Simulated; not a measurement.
Hypothetical rock salt ZnSe: response to strain

Base system: ZnSe in the rock salt structure (space group Fm-3m, No. 225; a hypothetical phase, not in the database extracts checked; relaxed with 0.1 eV smearing).

```
ZnSe
1.0
    0.00000     2.63555     2.63555
    2.63555     0.00000     2.63555
    2.63555     2.63555     0.00000
Zn Se
1 1
Direct
  0.00000   0.00000   0.00000
  0.50000   0.50000   0.50000
```

Cartesian axes are those of the cell as printed.

Strains are applied to the cell and any free atomic positions relax; under biaxial strain the out-of-plane vector relaxes too; under stress the whole cell relaxes.

Level of theory: plane-wave PAW DFT at the PBEsol level (unnamed code 420 eV), no SOC.

Notes on the quantities. pressure: mean of the normal stresses, compression positive; energy relative to the base: free energy F.

```json
[
 {"case": "base", "pressure": "0.0 GPa", "volume per atom": "18.31 Å³", "energy relative to the base": "0 meV/atom"},
 {"case": "biaxial strain −1.18 %, plane normal [110], relaxed out of plane", "pressure": "1.2 GPa", "volume per atom": "18.06 Å³", "energy relative to the base": "+2.3 meV/atom"},
 {"case": "isotropic strain −5.56 %", "pressure": "20.9 GPa", "volume per atom": "15.42 Å³", "energy relative to the base": "+160 meV/atom"},
 {"case": "isotropic strain −0.61 %", "pressure": "1.6 GPa", "volume per atom": "17.97 Å³", "energy relative to the base": "+1.6 meV/atom"},
 {"case": "uniaxial strain ε_xx = −0.37 %", "pressure": "0.3 GPa", "volume per atom": "18.24 Å³", "energy relative to the base": "+0.1 meV/atom"},
 {"case": "uniaxial strain ε_yy = +1.13 %", "pressure": "-0.9 GPa", "volume per atom": "18.51 Å³", "energy relative to the base": "+1.0 meV/atom"},
 {"case": "uniaxial strain ε_zz = −2.61 %", "pressure": "2.4 GPa", "volume per atom": "17.83 Å³", "energy relative to the base": "+6.0 meV/atom"},
 {"case": "uniaxial stress, 5 GPa tension along x", "pressure": "–", "volume per atom": "18.96 Å³", "energy relative to the base": "+23 meV/atom"},
 {"case": "tensor shear ε_xz = +2.91 %", "pressure": "0.1 GPa", "volume per atom": "18.29 Å³", "energy relative to the base": "+7.3 meV/atom"},
 {"case": "tensor shear ε_yz = −1.70 %", "pressure": "0.0 GPa", "volume per atom": "18.30 Å³", "energy relative to the base": "+2.5 meV/atom"}
]
```

Stability under load was not tested beyond the relaxation. The base started in Pnma and relaxed to Fm-3m at this level. The final runs are not spin-polarised.
